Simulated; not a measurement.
A structure of (CsPbCl3)3/(CsPbBr3)4 cubic perovskite (001) superlattice on CsPbCl3 (CsPbCl3 and CsPbBr3 held in this type, which need not be the stable form; untilted, as the cell's symmetry holds it, where a distortion can lie lower) off equilibrium:

```xyz
35
Lattice="5.7332 0.0000 0.0000 0.0000 5.7332 0.0000 0.0000 0.0000 41.9695" Properties=species:S:1:pos:R:3 pbc="T T T"
Cs     0.0000     0.0000     0.0000
Cl     2.8666     2.8666     0.0000
Pb     2.8666     2.8666     2.8666
Cl     2.8666     0.0000     2.8666
Cl     0.0000     2.8666     2.8666
Cs     0.0000     0.0000     5.7332
Cl     2.8666     2.8666     5.7332
Pb     2.8666     2.8666     8.5998
Cl     2.8666     0.0000     8.5998
Cl     0.0000     2.8666     8.5998
Cs     0.0000     0.0000    11.4664
Cl     2.8666     2.8666    11.4664
Pb     2.8666     2.8666    14.3330
Cl     2.8666     0.0000    14.3330
Cl     0.0000     2.8666    14.3330
Cs     0.0000     0.0000    17.3144
Br     2.8666     2.8666    17.3144
Pb     2.8666     2.8666    20.4107
Br     2.8666     0.0000    20.4107
Br     0.0000     2.8666    20.4107
Cs     0.0000     0.0000    23.5069
Br     2.8666     2.8666    23.5069
Pb     2.8666     2.8666    26.6031
Br     2.8666     0.0000    26.6031
Br     0.0000     2.8666    26.6031
Cs     0.0000     0.0000    29.6993
Br     2.8666     2.8666    29.6993
Pb     2.8666     2.8666    32.7956
Br     2.8666     0.0000    32.7956
Br     0.0000     2.8666    32.7956
Cs     0.0000     0.0000    35.8918
Br     2.8666     2.8666    35.8918
Pb     2.8666     2.8666    38.9880
Br     2.8666     0.0000    38.9880
Br     0.0000     2.8666    38.9880
```

Level of theory: PBE (plane waves to 420 eV, PAW). Spin–orbit coupling is left out. Its k-point mesh 4×4×1, Fermi–Dirac width 0.01 eV.

Question: What forces act on the atoms (eV/Å, in the order given), and what is the pressure?

Answer: 
```json
[
 {"atom": "Cs1", "Fx": "0.000", "Fy": "0.000", "Fz": "0.066"},
 {"atom": "Cl2", "Fx": "0.000", "Fy": "0.000", "Fz": "-0.237"},
 {"atom": "Pb3", "Fx": "0.000", "Fy": "0.000", "Fz": "-0.034"},
 {"atom": "Cl4", "Fx": "0.000", "Fy": "0.000", "Fz": "0.000"},
 {"atom": "Cl5", "Fx": "0.000", "Fy": "0.000", "Fz": "0.000"},
 {"atom": "Cs6", "Fx": "0.000", "Fy": "0.000", "Fz": "0.000"},
 {"atom": "Cl7", "Fx": "0.000", "Fy": "0.000", "Fz": "0.006"},
 {"atom": "Pb8", "Fx": "0.000", "Fy": "0.000", "Fz": "-0.003"},
 {"atom": "Cl9", "Fx": "0.000", "Fy": "0.000", "Fz": "-0.001"},
 {"atom": "Cl10", "Fx": "0.000", "Fy": "0.000", "Fz": "-0.001"},
 {"atom": "Cs11", "Fx": "0.000", "Fy": "0.000", "Fz": "0.009"},
 {"atom": "Cl12", "Fx": "0.000", "Fy": "0.000", "Fz": "0.016"},
 {"atom": "Pb13", "Fx": "0.000", "Fy": "0.000", "Fz": "-0.108"},
 {"atom": "Cl14", "Fx": "0.000", "Fy": "0.000", "Fz": "-0.005"},
 {"atom": "Cl15", "Fx": "0.000", "Fy": "0.000", "Fz": "-0.005"},
 {"atom": "Cs16", "Fx": "0.000", "Fy": "0.000", "Fz": "-0.057"},
 {"atom": "Br17", "Fx": "0.000", "Fy": "0.000", "Fz": "0.258"},
 {"atom": "Pb18", "Fx": "0.000", "Fy": "0.000", "Fz": "0.021"},
 {"atom": "Br19", "Fx": "0.000", "Fy": "0.000", "Fz": "-0.002"},
 {"atom": "Br20", "Fx": "0.000", "Fy": "0.000", "Fz": "-0.002"},
 {"atom": "Cs21", "Fx": "0.000", "Fy": "0.000", "Fz": "0.000"},
 {"atom": "Br22", "Fx": "0.000", "Fy": "0.000", "Fz": "0.001"},
 {"atom": "Pb23", "Fx": "0.000", "Fy": "0.000", "Fz": "-0.001"},
 {"atom": "Br24", "Fx": "0.000", "Fy": "0.000", "Fz": "0.000"},
 {"atom": "Br25", "Fx": "0.000", "Fy": "0.000", "Fz": "0.000"},
 {"atom": "Cs26", "Fx": "0.000", "Fy": "0.000", "Fz": "-0.001"},
 {"atom": "Br27", "Fx": "0.000", "Fy": "0.000", "Fz": "0.001"},
 {"atom": "Pb28", "Fx": "0.000", "Fy": "0.000", "Fz": "-0.003"},
 {"atom": "Br29", "Fx": "0.000", "Fy": "0.000", "Fz": "0.002"},
 {"atom": "Br30", "Fx": "0.000", "Fy": "0.000", "Fz": "0.002"},
 {"atom": "Cs31", "Fx": "0.000", "Fy": "0.000", "Fz": "-0.008"},
 {"atom": "Br32", "Fx": "0.000", "Fy": "0.000", "Fz": "-0.006"},
 {"atom": "Pb33", "Fx": "0.000", "Fy": "0.000", "Fz": "0.082"},
 {"atom": "Br34", "Fx": "0.000", "Fy": "0.000", "Fz": "0.004"},
 {"atom": "Br35", "Fx": "0.000", "Fy": "0.000", "Fz": "0.004"}
]
```

Pressure: 1.02 GPa.
